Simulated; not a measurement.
A stack in vacuum: Ag-slab (3×3, four atomic layers) on WS2 (√7×√7), started at antiparallel, no shift (WS2 trigonal-prismatic (1H); with S of the lower layer towards Ag of the upper; layers strained to one cell); the local minimum reached from a spacing of 2.9 Å, and another start can end elsewhere.

Calculation: PBE+D3(BJ) (plane waves to 420 eV, PAW). Spin–orbit coupling is left out; with elements this heavy it can move edges by tenths of an eV. Its k-point mesh 5×5×1, Fermi–Dirac width 0.05 eV. A dipole correction is on.

### Question
Predict its spacing, binding and band alignment.

### Answer
The gap between facing atomic planes is 2.64 Å and the step of the vacuum level across the stack (top less bottom) is +0.38 eV. The in-plane strain of Ag-slab against the same thin slab relaxed alone is -2.6 %. The interaction energy of the frozen layers is -56.7 meV/Å² and the interaction energy without the D3 term at this geometry comes out as +3.6 meV/Å². The work functions of the lower and upper faces is 4.33 and 4.71 eV (the upper one is the outer Ag face, which on so thin a slab still feels the contact; on thick metal it would return to the free face's value) and the estimate of the barrier from a rigid shift of the sheet's edges is withheld, since binding this strong or this close can mix the sheet's bands with the metal's. The work function of the free Ag-slab face comes out as 4.56 eV and the electron barrier by the Schottky–Mott rule, from the layers frozen as in the stack is 0.81 eV.
